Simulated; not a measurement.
Effect of isotropic strain +2.00 % on AlN

Consider AlN in the zinc blende structure (space group F-43m, No. 216; a = 4.342 Å).

Perturbation: every lattice vector is stretched by 2.00 %, atoms relaxed at fixed cell.

Computed with DFT with LDA, PAW potentials and a 420 eV plane-wave cutoff, scalar-relativistic without spin-orbit coupling. Settings: 13×13×13 k-points, 0.05 eV Fermi–Dirac smearing.

The volume per atom grows by 0.63 Å³, from 10.23 Å³ to 10.86 Å³ and the space group stays F-43m (No. 216). The shortest interatomic distance increases by 0.038 Å, from 1.880 Å to 1.918 Å and the energy increases by 23 meV/atom. The band gap falls by 0.03 eV to 3.22 eV and the gap character stays indirect, Γ → X. The mean gap deformation potential ΔEg/Δln V comes out as -0.5 eV and the width of the top valence band falls by 0.13 eV (2.76 eV → 2.63 eV). The electron mass changes from 0.52 mₑ along k, 0.32 mₑ across (at X) to 0.53 mₑ along k, 0.33 mₑ across (at X) and the hole mass (degenerate bands, along [100]) is 0.31, 1.4, 1.4 mₑ (at Γ). The valley order (the lowest conduction-band minima on the path, energy above the VBM, named in the base's zone) goes from X along ⟨100⟩ 3.25 eV; Γ 4.39 eV to X along ⟨100⟩ 3.22 eV; Γ 3.86 eV.

Effective masses come from finite differences of ±0.01 Å⁻¹. Along k means along the line from Γ to the band edge. No phonon test of stability was made. This is not the structure that AlN has at room temperature and ambient pressure.
